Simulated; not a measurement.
A frame of ab initio MD of a melt of Hf37O74 on monolayer 1H MoS2 (0001) on one leg of its quench (2027 K at the leg's start), 808 fs into this leg, kinetic temperature 1688 K, at a set volume with crystal atoms held. The leg lasts 0.8 ps and starts with fresh velocities, so the frame isn't in equilibrium. It is a model cell: composition and starting density were chosen by hand.

```
CELL_PARAMETERS angstrom
      9.55400     0.00000     0.00000
      0.00000    11.03200     0.00000
      0.00000     0.00000    21.53684
ATOMIC_POSITIONS crystal
  Mo 0.00000 0.16670 0.08650
  Mo 0.16663 0.41670 0.08650
  Mo 0.00000 0.66670 0.08650
  Mo 0.16663 0.91670 0.08650
  Mo 0.33337 0.16670 0.08650
  Mo 0.50000 0.41670 0.08650
  Mo 0.33337 0.66670 0.08650
  Mo 0.50000 0.91670 0.08650
  Mo 0.66663 0.16670 0.08650
  Mo 0.83337 0.41670 0.08650
  Mo 0.66663 0.66670 0.08650
  Mo 0.83337 0.91670 0.08650
  S  0.16663 0.08330 0.01393
  S  0.00000 0.33330 0.01393
  S  0.16663 0.58330 0.01393
  S  0.00000 0.83330 0.01393
  S  0.50000 0.08330 0.01393
  S  0.33337 0.33330 0.01393
  S  0.50000 0.58330 0.01393
  S  0.33337 0.83330 0.01393
  S  0.83337 0.08330 0.01393
  S  0.66663 0.33330 0.01393
  S  0.83337 0.58330 0.01393
  S  0.66663 0.83330 0.01393
  S  0.16663 0.08330 0.15903
  S  0.00000 0.33330 0.15903
  S  0.16663 0.58330 0.15903
  S  0.00000 0.83330 0.15903
  S  0.50000 0.08330 0.15903
  S  0.33337 0.33330 0.15903
  S  0.50000 0.58330 0.15903
  S  0.33337 0.83330 0.15903
  S  0.83337 0.08330 0.15903
  S  0.66663 0.33330 0.15903
  S  0.83337 0.58330 0.15903
  S  0.66663 0.83330 0.15903
  Hf 0.06463 0.88016 0.83416
  Hf 0.17436 0.01805 0.50068
  Hf 0.66842 0.88076 0.85132
  Hf 0.71212 0.41407 0.56840
  Hf 0.84913 0.55620 0.42634
  Hf 0.85504 0.05214 0.30822
  Hf 0.53526 0.20497 0.70596
  Hf 0.07814 0.52131 0.57165
  Hf 0.86651 0.62732 0.65466
  Hf 0.02314 0.31285 0.44613
  Hf 0.58376 0.87026 0.35378
  Hf 0.70696 0.31794 0.82876
  Hf 0.88283 0.58446 0.81374
  Hf 0.19448 0.08785 0.35714
  Hf 0.95094 0.17854 0.58299
  Hf 0.52023 0.56305 0.31515
  Hf 0.21749 0.59462 0.78856
  Hf 0.55400 0.59999 0.76745
  Hf 0.36565 0.07226 0.85551
  Hf 0.29702 0.78065 0.31242
  Hf 0.69554 0.89156 0.69195
  Hf 0.37364 0.84481 0.57531
  Hf 0.55352 0.25104 0.29258
  Hf 0.17178 0.53710 0.38238
  Hf 0.01499 0.88394 0.65992
  Hf 0.04966 0.30732 0.86120
  Hf 0.41592 0.48768 0.62858
  Hf 0.57928 0.09037 0.57125
  Hf 0.90379 0.12280 0.74756
  Hf 0.41727 0.30027 0.43838
  Hf 0.67335 0.11611 0.42612
  Hf 0.37658 0.36899 0.84941
  Hf 0.15838 0.32632 0.70064
  Hf 0.43746 0.59483 0.46900
  Hf 0.36645 0.86663 0.72313
  Hf 0.70361 0.80212 0.50616
  Hf 0.08246 0.78691 0.44370
  O  0.77652 0.88276 0.31681
  O  0.56272 0.41188 0.78355
  O  0.36032 0.20787 0.32857
  O  0.98506 0.23541 0.67355
  O  0.32237 0.60616 0.55754
  O  0.05169 0.68506 0.61857
  O  0.73188 0.23651 0.74091
  O  0.45535 0.20684 0.80243
  O  0.46972 0.71998 0.37765
  O  0.52523 0.97907 0.88979
  O  0.38640 0.60966 0.70123
  O  0.98857 0.45061 0.37233
  O  0.83625 0.07465 0.39655
  O  0.83720 0.44131 0.87084
  O  0.36504 0.02006 0.55352
  O  0.49838 0.77647 0.27318
  O  0.89280 0.90178 0.86761
  O  0.57656 0.27889 0.38787
  O  0.75057 0.19289 0.55902
  O  0.72651 0.99640 0.78303
  O  0.03264 0.34504 0.55163
  O  0.25241 0.64485 0.45378
  O  0.51543 0.41469 0.27103
  O  0.65195 0.89862 0.43158
  O  0.56895 0.05731 0.34965
  O  0.10515 0.94877 0.41873
  O  0.12898 0.73156 0.35945
  O  0.73329 0.60004 0.35605
  O  0.21902 0.88939 0.65523
  O  0.70058 0.95623 0.54933
  O  0.60793 0.54366 0.61174
  O  0.03244 0.55394 0.74178
  O  0.14090 0.46301 0.85864
  O  0.89036 0.75663 0.45220
  O  0.69273 0.63728 0.47716
  O  0.47514 0.77469 0.50511
  O  0.32099 0.24023 0.67489
  O  0.70929 0.68952 0.83513
  O  0.18529 0.98639 0.88770
  O  0.08507 0.24524 0.78182
  O  0.05076 0.99663 0.29088
  O  0.07088 0.00080 0.58712
  O  0.39787 0.48523 0.39057
  O  0.32784 0.93684 0.35293
  O  0.88347 0.49460 0.59690
  O  0.54537 0.03598 0.66510
  O  0.24452 0.76271 0.76370
  O  0.98612 0.13997 0.49333
  O  0.50248 0.83485 0.63962
  O  0.75110 0.19914 0.27858
  O  0.32323 0.99899 0.77142
  O  0.23649 0.22945 0.88936
  O  0.85991 0.80505 0.71371
  O  0.55643 0.30792 0.63542
  O  0.51747 0.16872 0.49359
  O  0.20556 0.45892 0.64338
  O  0.54468 0.33723 0.90160
  O  0.05206 0.68510 0.84419
  O  0.28484 0.58459 0.30838
  O  0.50595 0.42330 0.51186
  O  0.02191 0.97037 0.75485
  O  0.75132 0.57122 0.73518
  O  0.29150 0.40831 0.75850
  O  0.06377 0.22204 0.37076
  O  0.55317 0.79853 0.75276
  O  0.26641 0.14379 0.44473
  O  0.42354 0.60035 0.84342
  O  0.22539 0.40069 0.44151
  O  0.83510 0.02180 0.66206
  O  0.80868 0.40633 0.47717
  O  0.17126 0.84673 0.52141
  O  0.87979 0.20044 0.84952
  O  0.76160 0.75041 0.61121
  O  0.02814 0.56321 0.48332
```

These are PBE, scalar-relativistic without spin-orbit coupling (plane waves to 420 eV, PAW) values and carry that method's errors. Sampling: the zone centre alone; Fermi-Dirac width 0.1 eV; no spin polarisation.

Q: Give the forces on the atoms.

A: 
| atom | Fx | Fy | Fz |
|---|---|---|---|
| Mo1 | 0.15 | -0.20 | 0.06 |
| Mo2 | 0.08 | -0.09 | 0.00 |
| Mo3 | 0.01 | -0.10 | -0.03 |
| Mo4 | -0.06 | 0.00 | -0.18 |
| Mo5 | -0.19 | -0.07 | -0.09 |
| Mo6 | 0.06 | -0.16 | -0.11 |
| Mo7 | -0.02 | -0.14 | 0.09 |
| Mo8 | 0.03 | -0.25 | 0.08 |
| Mo9 | 0.11 | 0.02 | 0.03 |
| Mo10 | -0.08 | -0.14 | 0.10 |
| Mo11 | 0.02 | -0.12 | -0.03 |
| Mo12 | 0.04 | -0.16 | -0.19 |
| S13 | -0.06 | 0.05 | 0.28 |
| S14 | 0.02 | 0.01 | -0.18 |
| S15 | 0.04 | 0.09 | 0.03 |
| S16 | 0.05 | 0.03 | 0.07 |
| S17 | -0.07 | 0.21 | 0.29 |
| S18 | 0.04 | 0.23 | 0.27 |
| S19 | -0.01 | 0.04 | 0.01 |
| S20 | -0.01 | 0.04 | 0.05 |
| S21 | 0.00 | 0.06 | 0.02 |
| S22 | 0.18 | 0.08 | 0.38 |
| S23 | -0.02 | 0.08 | 0.03 |
| S24 | 0.01 | 0.07 | -0.12 |
| S25 | 0.05 | 0.10 | -0.01 |
| S26 | 0.02 | 0.08 | -0.01 |
| S27 | -0.06 | 0.07 | -0.04 |
| S28 | 0.02 | 0.03 | 0.08 |
| S29 | 0.00 | 0.25 | 0.20 |
| S30 | -0.04 | -0.02 | -0.06 |
| S31 | 0.04 | 0.12 | -0.09 |
| S32 | -0.26 | 0.06 | 0.06 |
| S33 | 0.06 | -0.13 | -0.14 |
| S34 | -0.04 | -0.03 | -0.35 |
| S35 | 0.01 | 0.09 | 0.03 |
| S36 | 0.07 | 0.05 | -0.04 |
| Hf37 | 3.02 | -0.79 | 0.17 |
| Hf38 | -0.82 | 3.03 | 1.21 |
| Hf39 | 3.54 | -0.76 | -2.11 |
| Hf40 | -3.33 | -1.83 | -3.38 |
| Hf41 | -1.70 | 1.80 | 0.10 |
| Hf42 | 1.02 | -2.93 | -1.28 |
| Hf43 | -3.01 | -0.80 | 1.93 |
| Hf44 | 4.53 | 1.28 | -2.93 |
| Hf45 | -1.88 | 2.68 | 3.43 |
| Hf46 | 0.88 | 0.30 | -0.09 |
| Hf47 | -0.38 | 0.54 | -5.41 |
| Hf48 | -1.40 | -0.71 | 3.48 |
| Hf49 | 0.58 | 1.35 | 0.67 |
| Hf50 | 1.23 | -0.36 | -2.05 |
| Hf51 | 0.43 | -2.03 | -0.53 |
| Hf52 | -0.01 | 3.79 | 2.13 |
| Hf53 | -0.45 | -1.66 | 0.56 |
| Hf54 | -1.12 | 0.76 | 1.25 |
| Hf55 | -2.73 | -0.35 | 0.10 |
| Hf56 | 1.64 | -0.23 | -0.82 |
| Hf57 | -2.48 | 0.35 | -1.59 |
| Hf58 | -3.73 | -1.77 | -1.94 |
| Hf59 | -0.92 | -2.80 | 1.74 |
| Hf60 | 2.51 | 0.76 | -0.31 |
| Hf61 | 1.21 | 1.34 | -1.36 |
| Hf62 | 0.16 | -1.04 | 3.20 |
| Hf63 | -1.55 | 1.63 | -0.97 |
| Hf64 | -1.38 | -0.75 | 0.39 |
| Hf65 | 0.01 | 0.51 | 1.03 |
| Hf66 | -3.27 | 0.17 | 1.30 |
| Hf67 | -6.81 | -0.39 | 0.24 |
| Hf68 | 0.80 | 0.25 | -0.36 |
| Hf69 | 1.90 | -0.48 | 0.75 |
| Hf70 | 1.82 | 1.56 | 1.34 |
| Hf71 | 0.71 | -0.40 | -3.36 |
| Hf72 | 0.41 | -1.85 | -0.98 |
| Hf73 | 1.48 | -3.03 | 0.79 |
| O74 | -0.38 | 1.31 | -0.78 |
| O75 | -0.16 | 1.37 | -0.75 |
| O76 | -0.86 | -0.18 | -0.34 |
| O77 | -1.00 | -0.92 | -0.40 |
| O78 | 0.82 | -1.98 | 2.43 |
| O79 | -1.29 | 0.45 | 0.95 |
| O80 | -0.08 | 0.11 | 0.24 |
| O81 | 0.32 | 0.13 | -0.24 |
| O82 | -1.23 | -1.54 | 1.40 |
| O83 | -0.20 | -0.28 | -0.31 |
| O84 | 1.81 | -1.12 | 0.61 |
| O85 | -0.32 | 0.06 | 0.90 |
| O86 | 5.49 | -0.27 | -0.58 |
| O87 | 0.57 | -0.19 | -2.28 |
| O88 | 0.76 | -0.46 | 0.17 |
| O89 | -0.80 | -1.37 | -0.48 |
| O90 | -4.25 | 0.04 | 1.42 |
| O91 | 3.45 | 0.10 | -1.13 |
| O92 | 0.71 | 2.44 | 0.95 |
| O93 | -0.67 | -0.72 | -0.99 |
| O94 | 0.49 | -2.13 | 0.10 |
| O95 | -1.80 | 1.09 | -1.82 |
| O96 | 0.47 | 0.10 | -0.75 |
| O97 | 1.36 | 1.97 | 4.30 |
| O98 | 1.20 | 0.68 | 0.59 |
| O99 | -0.09 | 2.97 | -0.07 |
| O100 | -1.50 | -1.10 | -0.30 |
| O101 | -2.77 | -1.17 | -1.98 |
| O102 | 1.59 | -1.18 | 0.31 |
| O103 | -0.80 | 2.76 | 1.18 |
| O104 | 1.29 | -0.26 | 0.35 |
| O105 | -0.84 | -0.35 | -0.21 |
| O106 | 1.54 | 0.79 | -0.36 |
| O107 | -1.83 | 0.52 | 0.68 |
| O108 | -2.52 | -3.25 | 0.94 |
| O109 | 1.62 | 0.24 | 0.33 |
| O110 | 0.74 | -1.01 | 0.20 |
| O111 | 0.16 | 0.48 | 0.40 |
| O112 | 0.65 | -0.77 | -1.35 |
| O113 | -0.56 | -1.06 | -2.05 |
| O114 | 0.54 | 1.80 | 0.87 |
| O115 | -2.61 | 2.66 | 0.54 |
| O116 | 3.48 | -0.35 | -0.15 |
| O117 | 0.83 | -0.84 | -0.62 |
| O118 | -1.16 | -0.73 | 0.77 |
| O119 | 0.48 | 2.97 | 0.95 |
| O120 | -2.38 | -0.10 | 2.02 |
| O121 | 1.36 | 0.58 | 0.02 |
| O122 | 1.40 | -0.53 | 1.80 |
| O123 | -0.48 | 0.25 | -0.22 |
| O124 | 0.37 | 2.53 | 2.49 |
| O125 | 1.20 | 0.80 | -1.06 |
| O126 | 2.31 | -2.62 | 0.90 |
| O127 | 1.25 | 1.56 | -2.04 |
| O128 | 0.66 | 0.52 | -0.48 |
| O129 | -0.83 | 0.53 | -1.69 |
| O130 | 0.58 | -0.36 | -1.93 |
| O131 | -0.35 | 0.74 | -0.54 |
| O132 | 1.14 | 0.66 | -2.02 |
| O133 | -0.11 | -0.40 | -0.10 |
| O134 | 0.58 | 0.34 | -1.25 |
| O135 | 1.07 | -0.45 | -0.54 |
| O136 | 0.28 | 1.58 | 2.13 |
| O137 | -1.27 | 0.20 | 0.10 |
| O138 | 1.35 | 0.39 | 1.66 |
| O139 | 0.64 | 0.85 | 0.37 |
| O140 | -1.32 | -1.58 | -1.87 |
| O141 | -2.31 | -2.77 | 1.65 |
| O142 | 1.44 | 0.48 | 0.52 |
| O143 | -0.09 | -1.42 | 0.46 |
| O144 | 1.47 | -1.60 | 0.75 |
| O145 | -1.92 | -0.37 | -1.12 |
| O146 | 0.05 | 1.12 | -0.77 |
| O147 | 0.21 | -0.11 | 0.29 |
(forces in eV/Å)
